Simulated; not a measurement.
Subject: the energy of the reaction as written. Reaction: C (graphite) + 2 Ta (bcc) → cell A. The sign is products less reactants.

Cell A: a sheet of composition Ta2C laid out as a (111) plane of TaC (rock salt, Fm-3m), 3 atoms, hexagonal cell of 3.14 Å (8.6 Å²), symmetry P-3m1, 2.4 Å thick under 16 Å of vacuum, in-plane vectors held at the crystal's; planes from bottom to top: Ta | C | Ta; all atoms within 0.5 Å of the crystal's sites, so no reconstruction; a model cell; spin state with PBE: run without spin, k-point mesh 11×11×1.
```xyz
3
Lattice="3.1430 0.0000 0.0000 -1.5715 2.7219 0.0000 0.0000 0.0000 18.5663" Properties=species:S:1:pos:R:3 pbc="T T T"
Ta     0.0000     1.8146    10.4758
C      0.0000     0.0000     9.2831
Ta     1.5715     0.9073     8.0904
```

Reference: C (graphite, P6₃/mmc), 4 atoms in the cell, k-point mesh 18×18×6 on the run's own vectors. Conventional cell: a = 2.4650 Å, b = 2.4650 Å, c = 6.7411 Å, α = 90.00°, β = 90.00°, γ = 120.00°.

Reference: Ta (bcc, Im-3m), 1 atom in the cell, k-point mesh 26×26×26 on the run's own vectors. Conventional cell: a = b = c = 3.2870 Å, α = β = γ = 90.00°.

Plane-wave PAW calculations with the program, its PAW set soft_1, cutoff 420 eV. The structures are at rest with PBE+D3(BJ), within the held lattices; other levels are single points on them. Neutral cells; Fermi-Dirac smearing of at most 0.10 eV in the solids, energies taken to zero width. The lattices are those relaxed with PBE+D3(BJ) or held as stated, so at other levels the solids can be strained, which adds to the spread. A dispersion term (D3(BJ), or D4 for r2SCAN) was computed beside these levels and is taken off wherever the name lacks it. Static lattices, no vibrational contributions. Spin-orbit coupling is left out. Cell A has symmetry P-3m1 and got no random move, so less symmetric positions, which may lie lower, weren't tried.

Problem. Give the value at the level PBE.

Solution. 1.05 eV, for C (graphite) + 2 Ta (bcc) → cell A.

Problem. What do the other levels give, and how wide is the spread?

Solution. 
```json
[
 {"Level": "PBE+D3(BJ)", "value (eV)": "1.73", "less PBE": "0.68"}
]
```

The levels span 0.68 eV, from PBE (1.05) to PBE+D3(BJ) (1.73).
